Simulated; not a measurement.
# (Ti,Al)C: Al3TiC4

A hypothetical 16-atom cell of (Ti,Al)C started in the rock salt structure, site fractions Ti 0.250, Al 0.750, short-range order -0.11 in the first shell of the mixed sites (0 is random, a negative value favours unlike neighbours), space group Cmmm at the end, an ordered arrangement that its symmetry holds.

Calculation: PBE (plane waves to 420 eV, PAW). Scalar-relativistic, without spin–orbit coupling; the runs are not spin-polarised. Its k-point mesh 6×6×6, Fermi–Dirac width 0.05 eV.

volume per atom: 9.91 Å³
Al–C bonds: 2.146 Å on average, from 2.132 to 2.152 (36)
C–Ti bonds: 2.152 Å on average, from 2.146 to 2.154 (12)
structure type: still rock salt after relaxation, slightly distorted: each metal atom has six carbon neighbours and each carbon six metal neighbours

```yaml
crystal:
  lattice:
    - [0.00000, 4.32838, 4.32838]
    - [4.27887, 0.02488, 4.30350]
    - [4.27887, 4.30350, 0.02488]
  atoms:
    - { symbol: Al, position: [0.00000, 0.00000, 0.00000] }
    - { symbol: Al, position: [0.00000, 0.00000, 0.50000] }
    - { symbol: Ti, position: [0.00000, 0.50000, 0.00000] }
    - { symbol: Al, position: [0.00000, 0.50000, 0.50000] }
    - { symbol: Al, position: [0.50000, 0.00000, 0.00000] }
    - { symbol: Al, position: [0.50000, 0.00000, 0.50000] }
    - { symbol: Ti, position: [0.50000, 0.50000, 0.00000] }
    - { symbol: Al, position: [0.50000, 0.50000, 0.50000] }
    - { symbol: C, position: [0.25000, 0.24942, 0.25058] }
    - { symbol: C, position: [0.25081, 0.24919, 0.74919] }
    - { symbol: C, position: [0.24919, 0.75081, 0.25081] }
    - { symbol: C, position: [0.25000, 0.75058, 0.74942] }
    - { symbol: C, position: [0.75000, 0.24942, 0.25058] }
    - { symbol: C, position: [0.75081, 0.24919, 0.74919] }
    - { symbol: C, position: [0.74919, 0.75081, 0.25081] }
    - { symbol: C, position: [0.75000, 0.75058, 0.74942] }
```
